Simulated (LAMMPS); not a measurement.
Symmetric tilt boundaries about [001] in Fe (bcc) at 0 K, each the lowest of many starting structures.

Computed with classical force field (static), pair style eam/fs, file VFe_mm.eam.fs, run in LAMMPS.

```json
[
 {"rotation (°)": "67.4", "energy": "1.11 J/m²", "Σ": "13", "excess volume": "0.23 Å", "plane": "(320)"},
 {"rotation (°)": "71.1", "energy": "1.06 J/m²", "Σ": "37", "excess volume": "0.20 Å", "plane": "(750)"},
 {"rotation (°)": "73.7", "energy": "1.00 J/m²", "Σ": "25", "excess volume": "0.18 Å", "plane": "(430)"},
 {"rotation (°)": "77.3", "energy": "0.900 J/m²", "Σ": "41", "excess volume": "0.14 Å", "plane": "(540)"},
 {"rotation (°)": "79.6", "energy": "0.819 J/m²", "Σ": "61", "excess volume": "0.12 Å", "plane": "(650)"},
 {"rotation (°)": "81.2", "energy": "0.753 J/m²", "Σ": "85", "excess volume": "0.10 Å", "plane": "(760)"},
 {"rotation (°)": "82.4", "energy": "0.697 J/m²", "Σ": "113", "excess volume": "0.09 Å", "plane": "(870)"}
]
```
